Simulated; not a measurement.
## H on the 1x1 (0001) surface of hexagonal WC (cut with top plane W), one in a 2x2 cell, started at the site 'top W'

Level of theory: PBE (plane waves to 420 eV, PAW).

Slab: 29 atoms, 8.4 Å thick at the start under the adsorbate (thin: gaps and levels are the slab's own); k 6x6x1, smearing 0.1 eV, dipole-corrected; 12 atoms held, the rest relaxed; held to the start's symmetry, so lower structures may exist; no spin, no spin-orbit, no U, no dispersion correction. At the end it is bonded to W. In PBE this state lies 1.18 eV over the lowest of the starts that converged ('bridge W-W (span 2.9 Å)').

```
Property                                                                                                               Result
--------------------------------------------------------------------------------------  -------------------------------------
adsorption energy against ½ H2(g)                                                                                     0.29 eV
work function of the top face                                                                                         5.34 eV
change of the work function                                                                                           0.44 eV
change of the step from the bottom to the top vacuum level, against the clean slab                                    0.43 eV
energy released by relaxation                                                                                         0.20 eV
height of the binding atom over the mean of the host atoms within 0.3 Å of the top one                                1.825 Å
nearest host atoms of the binding atom                                                  W at 1.78 Å, W at 3.45 Å, W at 3.45 Å
largest move of a host atom                                                                                            0.06 Å
cost                                                                                    about 5 core-minutes (a rough figure)
```

A negative adsorption energy means that the adsorbate is more stable on the surface than in its reference.
